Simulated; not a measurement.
The starting structures come from a database of crystals and need not be the phases stable at ambient conditions.

 Where the default PAW files enter, the runs use the earlier of the program's two default sets.

Input:

```
TiO2
1.0
    3.76694     0.00000     0.00000
    0.00000     6.61621     0.00000
    1.88347    -1.79349     5.88641
Ti O
4 8
Direct
  0.19529   0.71624   0.60942
  0.80471   0.28376   0.39058
  0.90007   0.71040   0.19986
  0.09993   0.28960   0.80014
  0.94165   0.36998   0.11670
  0.05835   0.63002   0.88330
  0.36193   0.70660   0.27614
  0.63807   0.29340   0.72386
  0.86719   0.00471   0.26562
  0.13281   0.99529   0.73438
  0.26349   0.34750   0.47302
  0.73651   0.65250   0.52698
```

Space group of this cell: C2/m. The cell is taken as given; by r2SCAN its mean pressure is -5.6 GPa.

All values below come from r2SCAN (plane waves, PAW).

The current runs along the normal of the first two printed vectors; no spin-orbit coupling. Scaled by the factor s: both lengths across the current (ions clamped). Meshes 8×6×8 and 8×6 across the current in all rows.

| s | mean pressure (GPa) | band gap (eV) |
|---|---|---|
| 0.98 | 3.0 | ? |
| 1.00 | -5.6 | 3.12 |
| 1.02 | -12.4 | 2.92 |

Problem. Take the slope of the band gap against ln s from the two given rows, extrapolate to s = 0.98, and say what the run there gives.

Solution. Slope = (2.92 − 3.12) / ln 1.02 = -10.1 eV. The line gives 3.12 + (-10.1) × ln 0.98 = 3.32 eV. The run gives 3.31 eV, on the line within the rounding of the gaps.
